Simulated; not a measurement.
By hand: formation energy of SnC (zinc blende, F-43m) from the elements

We look at the formation energy of SnC (zinc blende, F-43m) from the elements. Reaction: Sn (white tin) + C (graphite) → SnC (zinc blende). The sign is products less reactants. The value is per atom of the solid.

SnC (zinc blende, F-43m), 2 atoms in the cell; this is a structure built by hand that this text hasn't matched to a measured one. Conventional cell: a = b = c = 5.0500 Å, α = β = γ = 90.00°.

Setting: static, neutral cells (PAW) whose structures rest at the PBE+D3(BJ) level. The program runs with its PAW set soft_1. Spin-orbit coupling is left out.

Total energies of the cells in eV, at zero smearing width. They compare only within one column; the weights balance every element.

| cell | atoms | weight | PBE+D3(BJ) |
|---|---|---|---|
| Sn (white tin) | 2 | −2 | -12049.25877 |
| C (graphite) | 4 | −1 | -1004.33948 |
| SnC (zinc blende) | 2 | +4 | -6274.16028 |

PBE+D3(BJ): − 2 × (-12049.25877) − (-1004.33948) + 4 × (-6274.16028) = 6.216 eV; dividing by 8 atoms gives 0.78 eV/atom.

What follows from the PBE+D3(BJ) value: A formula unit of SnC has 2 atoms, so it forms with 0.7770 × 2 = 1.554 eV, or 149.9 kJ/mol at 96.485 kJ/mol per eV.
